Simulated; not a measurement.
Fault energy along a straight shift: rock-salt PbS, (110) plane

A periodic column of 12 atoms of rock-salt PbS, 12.7 Å high, is shifted on one (110) plane along ½⟨110⟩ by a part s of the full lattice translation (4.25 Å), which needn't be a system on which this crystal slips. Atoms relax along the normal alone. The height of the cell is held, which stores elastic energy in the column and can raise γ by a tenth or more near the midpoint. γ counts from the perfect crystal, is rounded to 10 mJ/m² and is symmetric about s = 0.5. Two Fourier terms, γ = A·sin²(πs) + B·sin²(2πs), make γ/x = (A + 4B) - 4B·x a line in x = sin²(πs), since sin²(2πs) = 4x(1 - x). Calculation: PBE (plane waves to 420 eV, PAW). All rows share a 7×5×3 k mesh and Fermi-Dirac smearing of 0.05 eV (energies taken to zero smearing), without spin polarisation or spin-orbit coupling. Tilting the cell moves the k points along the normal.

```csv
s,x,γ/x (J/m²),γ (mJ/m²)
0.10,0.095,1.05,100
0.16,0.232,0.82,190
0.22,0.406,0.67,270
0.28,0.594,0.57,340
0.34,0.768,0.52,400
0.50,1.000,?,?
```

The 5 complete rows are fitted with a straight line, γ/x against x. With u = x - 0.42, the rows have u = -0.32500, -0.18800, -0.01400, 0.17400, 0.34800. Means: u -0.0010000, γ/x 0.726. About the means, the sum of products is -0.22102 and the sum of squares of u is 0.29254; the slope is their ratio. Least squares gives γ/x = 0.725 - 0.756·u. Residuals (row less fit): 0.079, -0.047, -0.066, -0.023, 0.058; standard error 0.075 (degrees of freedom: 3). The slope is -4B, so B = 0.19 J/m².

**Question.** Estimate the missing γ/x (x = 1.000); what did the run itself give?

**Answer.** u = 0.58000, so γ/x = 0.725 - 0.756 × 0.58000 = 0.287 J/m². The calculation gives 0.47 J/m², 0.183 J/m² above the prediction (31.6 % of the range of γ/x in the table). The row lies outside the fitted rows, so this is an extrapolation.

A run at s = 0.41 isn't shown. The withheld row is the midpoint of the path, where γ/x = γ = A; a path off this straight line can cost less. Only series are tabulated that rise all the way to the midpoint and whose fitted rows scatter about the line by under 15 % of the table's range (standard error). Where residuals curve, a third Fourier term may be missing.

Each row is one calculation, so residuals can be the form's limits or numerical noise.
